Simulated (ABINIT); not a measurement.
Input and output of a self-consistent single point for MnAs (P6_3/mmc, 4 atoms in the cell) (ABINIT)

Computed with PBE, norm-conserving pseudopotentials (PseudoDojo nc-sr-05 PBE standard) (plane waves; ABINIT 10.0.3).

This input was run:

```
# MnAs, PseudoDojo nc-sr-05 PBE standard
pp_dirpath "./"
pseudos "Mn.upf, As.upf"
acell 7.0059366264 7.0059366264 10.6865259567
rprim
         1.0000000000   -0.0000000002    0.0000000000
        -0.4999999998    0.8660254039    0.0000000000
         0.0000000000    0.0000000000    1.0000000000
natom 4
ntypat 2
znucl 25 33
typat 1 1 2 2
xred
         0.0000000000    0.0000000000    0.0000000000
         0.0000000000    0.0000000000    0.5000000000
         0.6666666667    0.3333333333    0.7500000000
         0.3333333333    0.6666666667    0.2500000000
ecut 1306 eV
nsppol 2
spinat
      0 0 4
      0 0 4
      0 0 0
      0 0 0
occopt 3
tsmear 0.00367493
nband 43
kptopt 1
ngkpt 7 7 4
nshiftk 1
shiftk 0 0 0
nstep 50
tolvrs 1.0e-12
prtwf 0
prtden 0
enunit 2
```

Output (repeated stretches shortened):

```
 Symmetries : space group P6_3/m m c (#194); Bravais hP (primitive hexag.)

 -outvars: echo values of preprocessed input variables --------
            acell      7.0059366264E+00  7.0059366264E+00  1.0686525957E+01 Bohr
             ecut      4.79946190E+01 Hartree
           enunit           2
              ixc     -101130
         kptrlatt        7    0    0      0    7    0      0    0    4
          kptrlen      4.27461038E+01
            natom           4
            nband          43
            ngfft          45      45      72
             nkpt          24
           nspden           2
           nsppol           2
            nstep          50
             nsym          24
           ntypat           2
           occopt           3
            rprim      1.0000000000E+00 -2.0000000000E-10  0.0000000000E+00
                      -4.9999999980E-01  8.6602540390E-01  0.0000000000E+00
                       0.0000000000E+00  0.0000000000E+00  1.0000000000E+00
          spgroup         194
           spinat      0.0000000000E+00  0.0000000000E+00  4.0000000000E+00
                       0.0000000000E+00  0.0000000000E+00  4.0000000000E+00
                       0.0000000000E+00  0.0000000000E+00  0.0000000000E+00
                       0.0000000000E+00  0.0000000000E+00  0.0000000000E+00
           tolvrs      1.00000000E-12
           tsmear      3.67493000E-03 Hartree
            typat      1  1  2  2
             xred      0.0000000000E+00  0.0000000000E+00 -1.3877787808E-17
                       0.0000000000E+00  0.0000000000E+00  5.0000000000E-01
                       6.6666666667E-01  3.3333333333E-01  7.5000000000E-01
                       3.3333333333E-01  6.6666666667E-01  2.5000000000E-01
            znucl       25.00000   33.00000

== DATASET  1 ==================================================================

 Real(R)+Recip(G) space primitive vectors, cartesian coordinates (Bohr,Bohr^-1):
 R(1)=  7.0059366 -0.0000000  0.0000000  G(1)=  0.1427361  0.0824087  0.0000000
 R(2)= -3.5029683  6.0673191  0.0000000  G(2)=  0.0000000  0.1648174  0.0000000
 R(3)=  0.0000000  0.0000000 10.6865260  G(3)=  0.0000000  0.0000000  0.0935758
 Unit cell volume ucvol=  4.5425486E+02 bohr^3
 Angles (23,13,12)=  9.00000000E+01  9.00000000E+01  1.20000000E+02 degrees

 getcut: wavevector=  0.0000  0.0000  0.0000  ngfft=  45  45  72
         ecut(hartree)=     47.995   => boxcut(ratio)=   2.01384

12 -101130 2 -1 1464                          pspcod,pspxc,lmax,lloc,mmax
     nproj     2     2     2

12 -101130 2 -1 1358                          pspcod,pspxc,lmax,lloc,mmax
     nproj     2     2     2

   5.40769576E+03                                ecore*ucvol(ha*bohr**3)

_setup2: Arith. and geom. avg. npw (full set) are    7214.760    7214.745
--- !BeginCycle
solver: {iscf: 7, nstep: 50, nline: 4, wfoptalg: 0, }
tolerances: {tolvrs: 1.00E-12, }
...

     iter   Etot(hartree)     deltaE(h) residm    vres2    magn
 ETOT  1  -428.68968206397    -4.29E+02 8.51E-01 8.31E+02 5.225
 ETOT  2  -426.67805093602     2.01E+00 5.21E-02 3.66E+04 3.156
 ETOT  3  -429.77277775999    -3.09E+00 2.05E-02 2.69E+03 5.295
 ETOT  4  -429.98049623689    -2.08E-01 2.77E-03 2.87E+02 5.879
 ETOT  5  -430.00357686020    -2.31E-02 8.24E-04 4.42E+01 6.107
 ETOT  6  -430.00762856722    -4.05E-03 2.18E-03 3.58E-01 6.285
   [... 5 lines left out ...]
 ETOT 12  -430.00774911976    -3.64E-10 4.64E-04 1.59E-07 6.376
 ETOT 13  -430.00774911975     2.05E-12 1.97E-04 1.12E-08 6.376
 ETOT 14  -430.00774911976    -1.15E-11 3.46E-04 3.41E-10 6.376
 ETOT 15  -430.00774911976     5.06E-12 1.42E-04 1.40E-11 6.376
 ETOT 16  -430.00774911976    -4.04E-12 2.35E-04 8.11E-13 6.376
 At SCF step   16       vres2   =  8.11E-13 < tolvrs=  1.00E-12 =>converged.

 Cartesian components of stress tensor (hartree/bohr^3)
  sigma(1 1)=  3.72203953E-05  sigma(3 2)=  0.00000000E+00
  sigma(2 2)=  3.72203943E-05  sigma(3 1)=  0.00000000E+00
  sigma(3 3)=  1.01490150E-04  sigma(2 1)= -8.11992426E-13

 Integrated electronic and magnetization densities in atomic spheres:
 Radius=ratsph(iatom), smearing ratsm=  0.0000. Diff(up-dn)=approximate z local magnetic moment.
 Atom    Radius    up_density   dn_density  Total(up+dn)  Diff(up-dn)
    1   2.00000     7.992613     4.887973     12.880586     3.104640
    2   2.00000     7.992613     4.887973     12.880586     3.104640
    3   2.00000     6.117338     6.218652     12.335990    -0.101314
    4   2.00000     6.117338     6.218652     12.335990    -0.101314
  Sum:             28.219903    22.213250     50.433153     6.006653
 Total magnetization (from the atomic spheres):             6.006653
 Total magnetization (exact up - dn):                       6.375732

 ----iterations are completed or convergence reached----

 reduced coordinates (array xred) for    4 atoms
       0.000000000000      0.000000000000     -0.000000000000
       0.000000000000      0.000000000000      0.500000000000
       0.666666666667      0.333333333333      0.750000000000
       0.333333333333      0.666666666667      0.250000000000
 cartesian forces (eV/Angstrom) at end:
    1     -0.00000000000000    -0.00000000000000    -0.00000000000000
    2     -0.00000000000000    -0.00000000000000    -0.00000000000000
    3      0.00000000000000    -0.00000000000000     0.00000000000000
    4      0.00000000000000     0.00000000000000    -0.00000000000000
 frms,max,avg= 6.5825393E-26 1.8256679E-25   0.000E+00  0.000E+00  0.000E+00 e/A
 length scales=  7.005936626400  7.005936626400 10.686525956700 bohr
              =  3.707381987517  3.707381987517  5.655065975291 angstroms
 Fermi (or HOMO) energy (hartree) =   0.30270   Average Vxc (hartree)=  -0.43338
 Magnetization (Bohr magneton)=  6.37573181E+00
 Total spin up =  3.31878659E+01   Total spin down =  2.68121341E+01
   [... lines left out ...]
 Fermi (or HOMO) energy (eV) =   8.23686   Average Vxc (eV)= -11.79298
   [... lines left out ...]
 -69.55390  -69.54325  -38.25406  -38.23970  -38.23970  -38.22745  -38.22745  -38.13238
 -27.56321  -27.56321  -27.55662  -27.55662  -27.55609  -27.55498  -27.54624  -27.54624
 -27.54470  -27.54470   -5.02707   -2.56885    2.13079    5.36317    5.36317    7.12644
   8.15526    8.15526    8.32034    8.32034    8.70603    8.70603    9.59619    9.62855
   9.62855   10.87336   12.08897   12.62233   12.62233   13.97088   15.33496   15.33496
  19.04025   19.15654   19.17407
 prteigrs : prtvol=0 or 1, do not print more k-points.

--- !EnergyTerms
comment             : Components of total free energy in Hartree
kinetic             :  2.49324355440684E+02
hartree             :  1.15583051033219E+02
xc                  : -8.42232097067482E+01
Ewald energy        : -2.61730118906358E+02
psp_core            :  1.19045412480485E+01
local_psp           : -3.41622125421375E+02
non_local_psp       : -1.19241440924663E+02
internal            : -4.30004947237193E+02
'-kT*entropy'       : -2.80188257061552E-03
total_energy        : -4.30007749119764E+02
total_energy_eV     : -1.17011059240725E+04
band_energy         : -4.49179202872325E+01
...

-Cartesian components of stress tensor (GPa)         [Pressure= -1.7254E+00 GPa]
- sigma(1 1)=  1.09506165E+00  sigma(3 2)=  0.00000000E+00
- sigma(2 2)=  1.09506162E+00  sigma(3 1)=  0.00000000E+00
- sigma(3 3)=  2.98594279E+00  sigma(2 1)= -2.38896379E-08

 Calculation completed.
```

The run converged in 16 iterations.

The starting cell comes from a database of computed structures (which also holds hypothetical and non-ambient phases and stackings), without a prior relaxation at this level. Its lattice was rescaled by a random factor within 2.5 % of one. The magnetic order is the one reached from the typed start; others were not searched systematically.

Cost on one core of a shared machine: roughly 10 min.
